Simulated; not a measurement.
AlP (F-43m), PBEsol with spin-orbit coupling, rigid bands: Condition of this run: hydrostatic pressure 5 GPa (the target of the relaxation). band gap 1.33 eV, N_c = 1.56e19 cm⁻³ and N_v = 5.61e19 cm⁻³ at 300 K, conductivity masses of 0.322 mₑ (electrons) and 0.669 mₑ (holes). Take k_BT = 0.02585 eV.

Question: A film of it is 3 nm thick. Estimate the confinement energies in an infinite well.

Answer: ħ²π²/(2m t²) = 0.376 eV·nm²/(m/mₑ × t²) gives 130 meV for electrons and 62.5 meV for holes, so the gap would widen to about 1.52 eV. Finite barriers and nonparabolic bands lower this, and with several valleys or bands the heaviest mass along the normal sets the lowest level, not this average.

Question: Find the intrinsic carrier density and the intrinsic Fermi level.

Answer: n_i = √(N_c N_v) exp(−E_g/2k_BT) = 2.96e19 × exp(−25.72) = 2.0e8 cm⁻³. The level lies (k_BT/2) ln(N_v/N_c) = 17 meV from mid-gap (positive towards the conduction band). Each 0.1 eV added to the gap lowers n_i by a factor of 6.9.

Question: What built-in voltage has an abrupt junction with N_A = 1e16 and N_D = 1e18 cm⁻³, all dopants ionised?

Answer: V_bi = E_g/e − (k_BT/e) ln(N_c N_v/(N_A N_D)) = 1.33 − 0.02585 × 11.38 = 1.04 V. It follows the computed gap one for one.

Rigid, parabolic bands with the computed gap; masses take one relaxation time for all states.
